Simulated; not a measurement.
Functionals compared on the (110) surface of TaAs in its 1x1 cell (cut with top plane As + Ta, bottom plane As + Ta), outermost plane spacing 1.22 Å in the ideal cut, in the program (plane waves, PAW). The structure was relaxed with PBE; the other rows are single points on it, each with its references at the same level. Cutoff 420 eV (500 eV for r2SCAN).

Slab: 18 atoms, As9Ta9, 9.8 Å thick at the start (thin: gaps and levels are the slab's own); k 8x7x1, smearing 0.1 eV, dipole-corrected; all atoms relaxed; held to the start's symmetry, so lower structures may exist; no spin, no spin-orbit, no U. These notes are the PBE run's.

| functional | surface energy (J/m²) | work function of the top face (eV) | rough cost of the single point |
|---|---|---|---|
| PBE | 1.91 | 4.16 | – |
| LDA | 2.38 | 4.46 | about 6 core-minutes (a rough figure) |
| PBEsol | 2.24 | 4.25 | very roughly 7 core-minutes |
| RPBE | 1.71 | 4.02 | very roughly 8 core-minutes |
| r2SCAN | 2.07 | 4.17 | very roughly 14 core-minutes |

The program is a first-principles code.
